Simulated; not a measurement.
Consider a 32-atom cell of (Ru,Ir) started in the hexagonal close-packed structure, site fractions Ru 0.125, Ir 0.875, short-range order 0.00 among the nearest mixed sites of the first mixed sublattice (0 is random, a negative value favours unlike neighbours), space group P1 at the end. The cell is hypothetical: alloys this rich in iridium are face-centred cubic. Its start:

```xyz
32
Lattice="1.3767 -7.1555 -4.4006 -1.3775 7.1560 -4.4016 6.8862 2.3851 4.4016" Properties=species:S:1:pos:R:3 pbc="T T T"
Ir     1.3772    -0.7969    -3.3006
Ir    -0.0089     1.5824    -3.2957
Ir     1.3767    -5.5687    -3.3029
Ir     2.7608     6.3625    -3.3000
Ru     2.7588     1.5898    -3.3000
Ir     2.7595     1.5913     1.1001
Ir     1.3803     3.9774    -3.2998
Ir     2.7658    -3.1807    -3.3022
Ir    -0.0001     6.3608    -3.3014
Ir     6.8795    -0.8030     1.1015
Ir     5.5022     1.6058     1.1083
Ru     4.1352     3.9709    -3.3262
Ir     4.1340     3.9715     1.1117
Ru     4.1292    -0.7911    -3.3018
Ir     5.5038     6.3566     1.0995
Ir     5.5032     1.5960    -3.3018
Ir     2.7644    -1.5843    -1.1062
Ir     1.3805     0.7973    -1.1070
Ir     1.3823     0.7975    -5.4936
Ir     4.1244     5.5548    -1.0990
Ir     4.1258     0.7939    -1.1124
Ir     4.1266     0.7960    -5.4879
Ir     2.7676     3.1800    -1.1178
Ir     4.1375    -3.9815    -1.0867
Ir     2.7628    -1.5839    -5.4950
Ir     0.0025     3.1778    -5.5017
Ir     6.8789     0.7962     3.3015
Ir     5.4959     3.1887    -1.1100
Ru     6.8779    -3.9694    -1.0763
Ir     5.5031    -1.5897    -1.1041
Ir     1.3775    -3.9806    -5.5007
Ir     6.8777     0.7951    -1.0988
```

The numbers are results of PBE (plane waves to 420 eV, PAW), not measurements. No spin–orbit coupling; the runs are not spin-polarised. Its k-point mesh 5×5×5, Fermi–Dirac width 0.05 eV.

Q: Predict the alloy's volume and bond lengths.

A: 
| Quantity | Value |
|---|---|
| volume per atom | 14.46 Å³ |
| Ir–Ir bonds (within 1.22 times the sum of covalent radii) | 2.738 Å on average, from 2.685 to 2.775 (147) |
| Ir–Ru bonds (within 1.22 times the sum of covalent radii) | 2.724 Å on average, from 2.689 to 2.751 (42) |
| Ru–Ru bonds (within 1.22 times the sum of covalent radii) | 2.724 Å on average, from 2.697 to 2.738 (3) |
